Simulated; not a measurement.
**Element substitutions in Ta**

Start from Ta in the bcc (W type) structure (space group Im-3m, No. 229; a = 3.282 Å).

Each row replaces one element on all its sites; cell and atoms are relaxed.

Method: PBEsol (PAW, scalar-relativistic without spin-orbit coupling).

```tsv
change	shortest interatomic distance	density
base	2.842 Å	17.00 g/cm³
Ta → Y	3.441 Å	4.71 g/cm³
Ta → Ho	3.444 Å	8.71 g/cm³
Ta → Zr	3.049 Å	6.94 g/cm³
```

The magnetic state is the one reached from the starting moments; the real material's order can differ, and small cells can't hold many antiferromagnetic ones. The 4f electrons are in the valence with no U and their state was not checked, so volumes and moments can be off. Whether these cells are dynamically stable was not tested. As relaxed here, Y is a hypothetical phase, not in the database extracts checked. For Ho in this form, whether it has been made was not checked. Spin-polarised in the final run: Ho; the other runs are not. Y has a high density of states at the Fermi level and may be magnetic at this level. This is not the structure that Ho has at room temperature and ambient pressure. This is not the structure that Zr has at room temperature and ambient pressure.
